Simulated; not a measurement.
Take Bi$_{2}$Te$_{3}$ in the Bi2Te3 type structure (space group R-3m, No. 166; a = 4.315 Å, c = 29.619 Å (hexagonal axes)) as the base.

One thing is altered: a hydrostatic pressure of 7 GPa.

Levels (PAW): PBEsol-D3(BJ) (420 eV, without spin-orbit coupling); PBEsol+SOC (420 eV, spin-orbit coupling included).

The geometry is relaxed with PBEsol-D3(BJ).

| Item | Result |
|---|---|
| PBEsol-D3(BJ) band gap | zero |
| PBEsol-D3(BJ) gap character | absent |

With PBEsol+SOC at the same geometry, the band gap changes from zero to 0.06 eV; the gap character changes from absent to indirect, k = (0.444, 0.444, -0.444) in the run's primitive reciprocal basis → L.

Single points use the geometry relaxed with PBEsol-D3(BJ). A case with no gap was solved on a k-mesh chosen for an insulator, which is coarse for it. The 0.06 eV gap is taken between levels at sampled k-points (a 9×9×9 mesh and high-symmetry lines); band edges lying between them could make it smaller or close it. Differences between runs with and without spin-orbit coupling are approximate. With Bi and Te present, leaving out spin-orbit coupling can change the band edges. Load acts through the strain it causes; cell and atoms are relaxed under it. Stability against distortions was not tested. No other phases were tried under pressure. The runs without spin-orbit coupling are not spin-polarised. A zero or small gap of Bi2Te3 can be the functional's error rather than a property of the material.
